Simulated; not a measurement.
Amorphous cells of 8 compositions: the gap between the highest filled and lowest empty level at the zone centre, by PBE and by a single point of r2SCAN on the same geometry (PBE, scalar-relativistic without spin-orbit coupling (plane waves to 420 eV, PAW); r2SCAN at 500 eV). The networks come from melt-quench runs on the CHGNet potential at compositions and starting densities chosen by hand, with anions pushed apart in the CHGNet dynamics, and DFT then relaxed them. The cells are small and were quenched far faster than real films, so single cells scatter. Defect or tail levels can set these gaps. The rows are the first to finish with both values and no moments.

```csv
cell,PBE gap x (eV),r2SCAN gap y (eV)
"A (In44W2O72, 6.74 g/cm3)",0.47,0.93
"B (Zr40O78, 5.63 g/cm3)",0.63,0.74
"C (Hf36O72H4, 8.34 g/cm3)",1.29,1.50
"D (Ti36O72, 3.74 g/cm3)",2.43,withheld
"E (Al28O43Zn, 3.18 g/cm3)",3.30,3.91
"F (Al48O72, 3.00 g/cm3)",3.34,3.93
"G (Hf32La4O70, 8.50 g/cm3)",3.64,4.06
"H (Si36P8O92, 2.36 g/cm3)",4.73,5.39
```

Q: Fit a straight line through the 7 full rows and predict the withheld value for D (Ti36O72, 3.74 g/cm3).

A: Means: x = 2.486, y = 2.923. Slope = Σ(Δx Δy) / Σ(Δx²) = 18.28 / 16.7 = 1.09; the r.m.s. residual is 0.127. Prediction: 2.923 + 1.09 × (2.43 − 2.486) = 2.86. The run gave 2.74, 0.12 below the line.
